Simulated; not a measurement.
Results of r²SCAN-D4 (PAW) for β-phase InSe (model structure).

Rigid layers of the crystal as relaxed at this level are moved apart or together:

| run | layer repeat (Å) | energy against free layers (meV/Å²) | gap on the mesh (eV) |
|---|---|---|---|
| 1 | 8.02 | -7.52 | 0.611 |
| 2 | 8.17 | -10.57 | 0.666 |
| 3 | 8.32 | -12.17 | 0.748 |
| 4 | 8.52 | -12.83 | 0.880 |
| 5 | 8.82 | -12.07 | 1.085 |
| 6 | 9.32 | -9.30 | 1.386 |
| 7 | 10.32 | -4.69 | 1.747 |
| 8 | 12.32 | -1.35 | 1.948 |

The lowest energy of these points lies at a layer repeat of 8.52 Å.

Spin–orbit coupling is not included.

A model structure was made by putting elements into a prototype or built by hand; it is no filed structure, need not be a known phase, and can be a saddle point held by its symmetry.
